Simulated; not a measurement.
The parent structure is CoSi (space group P2_13, No. 198; a = 4.431 Å; non-magnetic). Axes: x, y, z lie along the cube axes.

Calculations: unnamed code, PBE, PAW, cutoff 420 eV, without spin-orbit coupling.

Before the change:

The volume per atom is 10.87 Å³, the pressure is 0.0 GPa and the band gap is zero.

Modification: biaxial strain +1.30 %, plane normal [001], relaxed out of plane (Cartesian); in-plane vectors clamped, the third vector and the atoms free.

Estimate the effect on the energy relative to the base, volume per atom, pressure and band gap.

The energy increases by 4.4 meV/atom; the volume per atom goes up by 0.175 Å³ (10.87 Å³ → 11.05 Å³); the pressure (mean of the normal stresses, compression positive) goes from zero to -3.2 GPa; the band gap remains zero.

Stability against distortions was not tested. Seeded moments were not kept for the base. The final runs are not spin-polarised. A zero or small gap of CoSi can be the functional's error rather than a property of the material.
